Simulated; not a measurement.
In a bare W wire along [110], 15 atoms a period, spin-degenerate bands cross the Fermi level 8 times between Γ and the zone edge.

Method: PBE (plane waves to 420 eV, PAW). Mesh 1×1×14. No spin polarisation, so a magnetic state wasn't tested. It repeats along c; a and b span vacuum. An idealised model, cut from the bulk lattice. It keeps the symmetry and period of its start, so it need not be a minimum against all distortions. Values not marked SOC lack spin–orbit coupling.

Task: What are the conductance and the two-terminal resistance of a perfect, endless piece?

Result: Each crossing on the half of the zone with k > 0 has a partner at −k, so it gives one mode in each direction. Counting spin there are 16 modes, each carrying e²/h = 38.74 μS. G = 16 × 38.74 = 619.8 μS and R = 1/G = 1.61 kΩ, whatever the length. Scattering by phonons, roughness and contacts can only raise R.
